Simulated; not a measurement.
Functionals compared on the (101) surface of theta Al2O3 (a metastable polymorph) in its 1x1 cell (cut with one Al in each of the two outermost planes, on both faces), relaxed from an ideal cut (the real face may reconstruct), outermost plane spacing 0.23 Å in the ideal cut (one of several cuts of this face), with 2 Al a cell over the bulk's ratio, in the program (plane waves, PAW). The structure was relaxed with PBE; the other rows are single points on it, each with its references at the same level. Cutoff 420 eV (500 eV for r2SCAN).

Set-up: 52 atoms, Al22O30, 11.6 Å thick at the start; mesh 9x2x1; 0.025 eV smearing; dipole correction on; all atoms relaxed; held to the start's symmetry, so lower structures may exist; no spin (no spin-polarised run to compare, though such a face may carry moments), no spin-orbit, no U. The slab shows no gap over 0.04 eV on its mesh. These notes are the PBE run's. The ionisation potential is taken from the bulk's valence edge, lined up by the potential in the slab's middle, not from the slab's own highest filled level, so it lies well above the work function.

```json
[
 {"functional": "PBE", "work function of the top face (eV)": "4.55", "ionisation potential (eV)": "7.31", "rough cost of the single point": "–"},
 {"functional": "LDA", "work function of the top face (eV)": "4.73", "ionisation potential (eV)": "7.50", "rough cost of the single point": "roughly 6 core-minutes"},
 {"functional": "PBEsol", "work function of the top face (eV)": "4.58", "ionisation potential (eV)": "7.34", "rough cost of the single point": "very roughly 6 core-minutes"},
 {"functional": "RPBE", "work function of the top face (eV)": "4.47", "ionisation potential (eV)": "7.25", "rough cost of the single point": "about 6 core-minutes (a rough figure)"},
 {"functional": "r2SCAN", "work function of the top face (eV)": "4.61", "ionisation potential (eV)": "7.84", "rough cost of the single point": "around 9 core-minutes (rough)"}
]
```

The program is a quantum-chemistry and plane-wave code.
